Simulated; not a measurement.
For SrHfO3 (I4/mcm, No. 140; start mp-3721; another space group than a measured phase of this formula), LDA (plane waves, PAW) gives:

| Property | Result |
|---|---|
| lattice constant a | 5.654 Å |
| c axis length | 8.206 Å |
| formation enthalpy | -3.702 eV/atom |

**Question.** What does PBE (plane waves, PAW) give for the same quantities?

**Answer.** 
- lattice constant a: 5.789 Å (increases by 2.4 %)
- lattice parameter c: 8.350 Å (goes up by 1.8 %)
- formation enthalpy: -3.322 eV/atom (moves by +0.380 eV/atom)

Changes are worked out from the printed values.

Unless a cell is named, each level is at its own relaxed cell (LDA 13.12, PBE 13.99 Å³/atom).

Levels without +SOC leave out spin–orbit coupling, which shifts energies and cells of such heavy elements.

Caveats: the relaxation could not lower the start's symmetry, so the cell can be a saddle point above a distorted one (LDA, PBE). The program's density-functional and Hartree–Fock values are scalar-relativistic unless marked +SOC, with PAW data made under PBE.

A start named mp-… is a Materials Project structure, which can be a computed phase never made.
